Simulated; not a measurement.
## InN: point defects

Take a 16-atom supercell of InN in the wurtzite structure (space group P6_3mc, No. 186; a = 3.581 Å, c = 5.788 Å) at its relaxed geometry as the base.

One neutral defect a cell, atoms relaxed at fixed cell.

Calculations: PBE (PAW, no SOC).

| case | pressure | largest displacement of a host atom from its site in the perfect cell |
|---|---|---|
| perfect supercell | 0.0 GPa | – |
| N interstitial (started 2.29 Å from the nearest host atom) | [?] | [?] |
| H interstitial (started 2.19 Å from the nearest host atom) | 1.0 GPa | 0.05 Å |
| Li interstitial (started 2.29 Å from the nearest host atom) | 4.3 GPa | 0.14 Å |
| Li interstitial (started 2.19 Å from the nearest host atom) | 4.3 GPa | 0.14 Å |
| N vacancy, symmetric start | -0.6 GPa | 0.08 Å |

**Question.** Complete the table.

**Answer.** 
- N interstitial (started 2.29 Å from the nearest host atom), pressure: 7.5 GPa
- N interstitial (started 2.29 Å from the nearest host atom), largest displacement of a host atom from its site in the perfect cell: 0.57 Å

In so small a cell the defect repeats every few ångströms: this is an ordered compound, not a dilute defect. The mesh was chosen for an insulator and is coarse for the gapless case. Defects with a symmetric start kept the site's symmetry and may sit on a saddle; the others started slightly shaken. The final runs are not spin-polarised.
